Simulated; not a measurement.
Input and output of a self-consistent single point for MnBe3 (P4mm, 4 atoms in the cell) (unnamed code).

Method: LDA (PW92), default PAW files made with PBE (plane waves; the unnamed code).

```yaml
crystal:
  lattice:
    - [3.23548, 0.00000, 0.00000]
    - [0.00000, 3.23548, 0.00000]
    - [0.00000, 0.00000, 3.23548]
  atoms:
    - { symbol: Be, position: [0.01545, 0.50000, 0.50000] }
    - { symbol: Be, position: [0.50000, 0.00000, 0.50000] }
    - { symbol: Be, position: [0.50000, 0.50000, 0.00000] }
    - { symbol: Mn, position: [0.00000, 0.00000, 0.00000], spin: 4.0 }
```
(The spins are starting values, not results.)

Reference input (self-consistent single point, DFT, LDA (PW92), plane waves, default PAW files made with PBE): basis.ecutwfc = 420 eV; kpoints.mp_grid.grid = 10 10 10; hamiltonian.xc = lda; hamiltonian.pseudopotentials = {kind: paw} (the program's default PAW files); magnetization.spin_polarized = true; scf.occupations.method = gaussian; scf.occupations.width = 0.1 eV. This run's input differs from it in these lines:

Unnamed-code input:
```diff
@@ -13,3 +13,3 @@
 kpoints:
-  mp_grid: { grid: [10, 10, 10] }
+  mp_grid: { grid: [6, 6, 6], shift: [0.5, 0.5, 0.5] }
 hamiltonian:
```

Output (repeated stretches shortened):

```
SCF iter   1: F=—  HF=-4109.958864 eV  |F-HF|=—  |Δ(HF+E_count)|=         —  Δρ=2.73e-1 (↑2.73e-1 ↓1.28e-1)  dr2=7.58e0  dr2_m=1.23e1  M=0.545 μB ∫|m|=0.707 μB  β_m=0.30  ethr=3.10e-3  ⟨swp⟩=5.0  Hψ=2840  notcnv=0
Mixer restart at iter 1: flushing history
all-band conjugate gradients solve this SCF's bands
preconditioner: auto → none
   [... lines left out ...]
SCF iter  14: F=—  HF=-4106.630074 eV  |F-HF|=—  |Δ(HF+E_count)|=   6.58e-9  Δρ=2.73e-6 (↑1.76e-6 ↓2.73e-6)  dr2=4.35e-10  dr2_m=1.52e-9  M=0.704 μB ∫|m|=0.944 μB  β_m=0.80  ethr=5.76e-10  ⟨swp⟩=2.3  Hψ=803  notcnv=0  defer=54
SCF iter  15: F=-4106.630074 eV  HF=-4106.630074 eV  |F-HF|=6.56e-9  |Δ(HF+E_count)|=  4.58e-10  Δρ=2.46e-6 (↑2.01e-6 ↓2.46e-6)  dr2=7.27e-9  dr2_m=3.79e-11  M=0.704 μB ∫|m|=0.944 μB  ethr=2.07e-12  ⟨swp⟩=5.4  Hψ=2378  notcnv=0
SCF 1 converged in 15 iterations: F = -4106.630074 eV  dr2 = 7.27e-9
Magnetization: 0.7037 μB (10.8519 up, 10.1481 down)
Absolute magnetization: 0.9440 μB (∫|ρ↑−ρ↓|, with the PAW one-centre terms)
Spin contamination: 0.0188 ħ² per cell (⟨S²⟩ above its minimum at these occupations)
Per-site moments (μB): [-0.02567, -0.02564, -0.02564, 0.77948]
Free energy (F): -4106.630074 eV
Internal energy: -4106.621717 eV  (E = F + TS)
E sigma→0 (E₀):  -4106.625896 eV
Entropy (-TS):   -0.008357 eV (-2.089 meV/atom)
Fermi energy:    11.401402 eV
--- Forces (eV/Å), atoms counted from 1 ---
  atom   1  Be    -0.37329177     0.00000000     0.00000000
   [... lines left out ...]
  atom   4  Mn     0.19025356    -0.00000000     0.00000000
--- Stress (GPa, compression-positive) ---
       -8.071631       0.000000       0.000000
        0.000000      -8.037907       0.000000
        0.000000       0.000000      -8.037907
  P = ⅓ Tr σ = -8.0491 GPa (-80.491 kbar)
  The stress holds the Pulay correction. Without it, at fixed plane waves, as pw.x and ABINIT print it: P = -8.0910 GPa
```

The run converged in 15 iterations. Against the reference run the free energy hardly moves (within 1 meV/atom), the pressure goes from -7.66 to -8.05 GPa, the largest force hardly changes (0.378 to 0.373 eV/Å) and the size of the net moment goes from 0.21 to 0.18 μB/atom.

The starting cell comes from a database of computed structures (which also holds hypothetical and non-ambient phases and stackings), without a prior relaxation at this level. Its lattice was rescaled by up to half a per cent. One atom was moved a little off its site on purpose. The moments shrank to a small part of their start, a low-spin state that need not be the lowest. The unnamed code's pressure includes its estimate of the finite-basis (Pulay) stress.
